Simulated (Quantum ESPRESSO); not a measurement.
**A short convergence ladder for GaP (R3m, 2 atoms in the cell)**

```yaml
crystal:
  lattice:
    - [1.93265, -1.11581, 3.15600]
    - [0.00000, 2.23163, 3.15600]
    - [-1.93265, -1.11581, 3.15600]
  atoms:
    - { symbol: Ga, position: [0.00528, 0.00528, 0.00528] }
    - { symbol: P, position: [0.25000, 0.25000, 0.25000] }
```

Base method: PBE, GBRV 1.5 ultrasoft (PBE) pseudopotentials (plane waves; Quantum ESPRESSO).

Base settings: ecutwfc = 50 Ry; ecutrho = 250 Ry; occupations = smearing; smearing = fd; degauss = 0.00147 Ry; potentials = {Ga: ga_pbe_v1.4.uspp.F.UPF, P: p_pbe_v1.5.uspp.F.UPF}; K_POINTS = automatic 7 7 7 0 0 0; conv_thr = 1e-09 Ry.

**The width of Fermi-Dirac smearing**

The mesh stays at the base's, so the ladder's end is converged at best in this setting alone.

Only quantities that move along the ladder and can be compared are tabulated.

```csv
degauss,free energy less the last step's (meV/atom),pressure (GPa),largest difference of a force vector from the last step's (eV/Å)
0.073499 Ry,-333.10,5.34,0.106
0.036749 Ry,-28.42,2.08,0.034
0.0147 Ry,-0.31,1.67,0.002
0.0073499 Ry,0.00,1.68,0.000
```

Widest degauss that holds the free energy within 5 meV/atom of the last step, with all finer ones: 0.0147 Ry; the step before is off by 28 meV/atom.

Widest degauss that holds the pressure within 0.05 GPa of the last step, with all finer ones: 0.0147 Ry; the step before is off by 0.41 GPa.

Widest degauss that holds the forces within 0.01 eV/Å of the last step, with all finer ones: 0.0147 Ry; the step before is off by 0.034 eV/Å.

On the base run: the starting cell has typed, rounded lattice constants, without a prior relaxation at this level. Its lattice was rescaled by up to half a per cent. One atom was moved a little off its site on purpose.
